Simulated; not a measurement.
Consider the following.

```
CELL_PARAMETERS angstrom
      3.78692     0.00000     0.00000
      0.00000     4.57406     0.00000
      0.00000     0.00000    28.71716
ATOMIC_POSITIONS crystal
  Ge 0.25000 0.11208 0.26281
  Se 0.75000 0.48627 0.26965
  Se 0.25000 0.98902 0.34858
  Ge 0.75000 0.61487 0.35612
  Ge 0.25000 0.38677 0.45203
  Se 0.75000 0.01576 0.46136
  Se 0.25000 0.51576 0.53864
  Ge 0.75000 0.88677 0.54797
  Ge 0.25000 0.11487 0.64388
  Se 0.75000 0.48902 0.65142
  Se 0.25000 0.98627 0.73035
  Ge 0.75000 0.61208 0.73719
```

No spin polarisation.

Computed with r2SCAN+rVV10 (plane waves to 500 eV, PAW, no SOC), earlier PAW set. Γ-centred 9×7×1 mesh, Fermi–Dirac width 0.05 eV. The cell is a slab with vacuum along z.

Q: What layer's space group (with vacuum) does the calculation give?

A: Pmn2_1 (No. 31).

Q: What band gap does the calculation give?

A: 1.30 eV.

Q: What gap character does the calculation give?

A: Indirect, Γ → Γ–X (71 % along).

Q: Estimate the valence-band top at Γ (three highest levels, from the VBM).

A: 0.00, -0.32, -0.72 eV.

Semilocal Kohn–Sham gaps tend to fall short of experiment. Whether these cells are dynamically stable was not tested. The cell was made from GeSe in the GeS type structure (space group Pnma, No. 62; layered, stacked along the Cartesian x axis) by this change: a free-standing slab of 3 layers (12 atoms, 4 a layer) is cut normal to the stacking axis, with 15 Å of vacuum and the in-plane cell relaxed.

The program is a code for electronic structure.
